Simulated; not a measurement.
Starting geometry of a relaxation of a model of amorphous Ga$_{24}$O$_{37}$Be, as a machine-learned potential (CHGNet) left it. It is a model cell: composition and starting density were chosen by hand, and all elements were melted together.

```
CELL_PARAMETERS angstrom
      9.14068     0.00000     0.00000
      0.00000     9.14068     0.00000
      0.00000     0.00000     9.14068
ATOMIC_POSITIONS crystal
  Ga 0.56529 0.93104 0.36889
  Ga 0.12433 0.31387 0.46934
  Ga 0.89231 0.56219 0.93708
  Ga 0.14839 0.42284 0.14182
  Ga 0.81025 0.33223 0.26010
  Ga 0.49501 0.39049 0.07679
  Ga 0.03200 0.32109 0.78068
  Ga 0.14002 0.00737 0.65787
  Ga 0.64415 0.07249 0.03225
  Ga 0.35310 0.59515 0.33512
  Ga 0.26316 0.00930 0.32619
  Ga 0.65925 0.34282 0.76555
  Ga 0.84062 0.89552 0.82642
  Ga 0.66706 0.69199 0.18084
  Ga 0.53684 0.03000 0.72960
  Ga 0.33811 0.77102 0.61339
  Ga 0.99029 0.66275 0.31630
  Ga 0.57990 0.66493 0.82652
  Ga 0.72657 0.57505 0.49637
  Ga 0.36771 0.46549 0.70022
  Ga 0.26816 0.12493 0.98878
  Ga 0.84072 0.10303 0.52066
  Ga 0.48551 0.28157 0.43077
  Ga 0.95531 0.00499 0.18185
  O  0.48357 0.29678 0.63480
  O  0.02450 0.34295 0.28313
  O  0.93122 0.61589 0.50879
  O  0.64394 0.03634 0.53133
  O  0.66309 0.73225 0.38595
  O  0.16355 0.04003 0.14672
  O  0.65710 0.26869 0.11788
  O  0.92799 0.98286 0.66280
  O  0.67129 0.39042 0.40384
  O  0.13724 0.14221 0.82820
  O  0.17622 0.40928 0.65736
  O  0.49233 0.56697 0.18405
  O  0.85254 0.00136 0.00505
  O  0.50618 0.43141 0.88006
  O  0.84612 0.38090 0.84747
  O  0.84651 0.55718 0.20253
  O  0.16138 0.10546 0.47408
  O  0.93655 0.71346 0.80125
  O  0.35738 0.96864 0.66470
  O  0.30632 0.30844 0.07725
  O  0.17366 0.60653 0.23580
  O  0.37828 0.66482 0.79335
  O  0.64338 0.85651 0.78621
  O  0.67071 0.54369 0.68360
  O  0.62897 0.90632 0.17152
  O  0.94251 0.27352 0.58083
  O  0.40356 0.59717 0.52982
  O  0.68011 0.14566 0.81842
  O  0.07460 0.46594 0.95880
  O  0.70867 0.64708 0.98401
  O  0.44810 0.10942 0.32494
  O  0.98993 0.85835 0.30583
  O  0.84242 0.12593 0.31180
  O  0.31021 0.37891 0.37431
  O  0.36711 0.83477 0.37618
  O  0.44998 0.05301 0.94822
  O  0.13894 0.79951 0.61257
  Be 0.00103 0.70642 0.63957
```

Calculation: PBE, scalar-relativistic without spin-orbit coupling (plane waves to 420 eV, PAW). Sampling: the zone centre alone; Fermi-Dirac width 0.02 eV; no spin polarisation. The cell may change its shape at fixed volume.

Bonds are counted up to Ga-Ga 2.68 Å, Ga-O 2.40 Å, Ga-Be 2.40 Å, O-O 1.58 Å, O-Be 1.94 Å, Be-Be 2.11 Å. Two cations that share two anions don't count as bonded, nor two that share one unless they lie closer than Ga-Ga 2.61 Å, Ga-Be 2.33 Å, Be-Be 2.05 Å.

Problem. What does the relaxation do?

Solution. The energy falls by 5 meV/atom in 12 steps, and the largest force component goes from 0.35 to 0.015 eV/Å. The run converged. Stress components of up to 0.7 GPa stay. Mean coordination at one set of cut-offs (metal atoms count anions alone where O, N, F or Cl are present): Ga 4.54 to 4.50, O 3.03 to 3.00, Be 3.00 to 3.00.

Problem. Which 6 atoms move most, and how (Å, apart from the cell's own change and a common shift)?

Solution. 
```
atom     dx     dy     dz
----  -----  -----  -----
Ga16  -0.03  -0.06   0.24
O39    0.05   0.08  -0.14
O59    0.00  -0.03  -0.14
Ga13   0.00   0.13  -0.05
O45   -0.04  -0.01   0.14
O40   -0.06  -0.02   0.12
```
